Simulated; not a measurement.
Take PbF2 in the fluorite structure (space group Fm-3m, No. 225; a = 6.001 Å) as the base. Axes: x, y, z lie along the cube axes.

Level of theory: PBE (plane waves to 420 eV, PAW, no SOC).

Base values:

* **Electron mass**: 2.5 mₑ along k, 0.51 mₑ across (at X)
* **Shortest interatomic distance**: 2.598 Å
* **Band gap**: 4.42 eV

Perturbation: a pure shear with ε_xy = ε_yx = 0.0143, atoms relaxed at fixed cell.

### Question
How does this affect the electron mass?

### Answer
The electron mass goes from 2.5 mₑ along k, 0.51 mₑ across (at X) to 2.4 mₑ along k, 0.51 mₑ across (at X).

### Question
What happens to the shortest interatomic distance?

### Answer
The shortest interatomic distance decreases by 0.0155 Å to 2.583 Å.

### Question
Estimate the effect on the stress.

### Answer
The stress (xx, yy, zz, yz, xz, xy; compression positive) is (0.02, 0.02, 0.03, 0.00, 0.00, -0.57) GPa.

### Question
Estimate the effect on the band gap.

### Answer
The band gap is still 4.42 eV.

### Question
Estimate the effect on the energy relative to the base.

### Answer
The energy grows by 0.9 meV/atom.

Spin-orbit coupling, missing from the scalar runs, can matter with Pb. The cells carry an imposed strain or load. Effective masses come from finite differences of ±0.01 Å⁻¹. Along k means along the line from Γ to the band edge. No phonon test of stability was made.

The program is a first-principles code.
